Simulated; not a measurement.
**Migration barriers: W-vacancy pair in bcc Nb, neutral cell**

System: W-vacancy pair (W on one host Nb site, one Nb site vacant) in bcc Nb (neutral cell). Level of theory: PBE, PAW (plane waves to 420 eV).

The cell (3×3×2 conventional cells) is only 6.62 Å thick along its short axis. A vacancy 3.31 Å from W therefore lies midway between W and its periodic image, with W on both sides. The energy difference between the two sites and the barriers of the Nb hop include this and may differ markedly for an isolated pair.

Settings: 36 host sites, the relaxed PBE lattice, a 2×2×3 k-point mesh shifted by half a step, smearing 0.10 eV, spin-restricted, no image-charge correction. No zero-point or tunnelling terms. Spin-orbit coupling is left out. Forms of the defect that were not tried may lie lower.

Barriers: single points on a 3×3×4 k-point mesh shifted by half a step at the bands' geometries (they differ from the bands' own by up to 0.15 eV, and are uncertain by about as much).

```tsv
Route	Start site over the lowest site run (eV)	Hop (Å)	Forward barrier (eV)	Backward barrier (eV)	Neighbours at the start	Neighbours at the saddle	Saddle order	Forward, on the band's own sampling (eV)
a nearby Nb atom hops onto the vacant site (W-vacancy distance between ideal sites 2.87 → 3.31 Å)	0.34	2.65	0.40	0.74	2 Nb at 2.81, 2 Nb at 2.85, Nb at 2.86, Nb at 2.92, Nb at 2.98, 2 Nb at 3.20, 2 Nb at 3.38; W at 3.29, W at 3.34 Å	2 Nb at 2.77, 3 Nb at 2.85, Nb at 3.40, 2 Nb at 3.50, Nb at 3.59; W at 2.82 Å	not checked, on a symmetry element	0.26
direct exchange of W with the vacancy (W-vacancy distance between ideal sites 2.87 Å throughout)	0.34	2.97	1.18	1.18	2 Nb at 2.79, Nb at 2.82, 3 Nb at 2.83, Nb at 2.84, 2 Nb at 3.26, Nb at 3.29, 2 Nb at 3.30, Nb at 3.34 Å	4 Nb at 2.78, 2 Nb at 2.79, Nb at 3.49, Nb at 3.50, 2 Nb at 3.55, 2 Nb at 3.56 Å	not checked, on a symmetry element	1.02
```

Paths come from nudged elastic bands with a climbing image. Of the routes that converged and passed our checks, the lowest saddle point lies 0.74 eV above the lowest of the sites run (a nearby Nb atom hops onto the vacant site (W-vacancy distance between ideal sites 2.87 → 3.31 Å)); other sites, such as split forms, and other routes may lie lower. A band can be held on a symmetry element, so unchecked saddle points there may be too high.
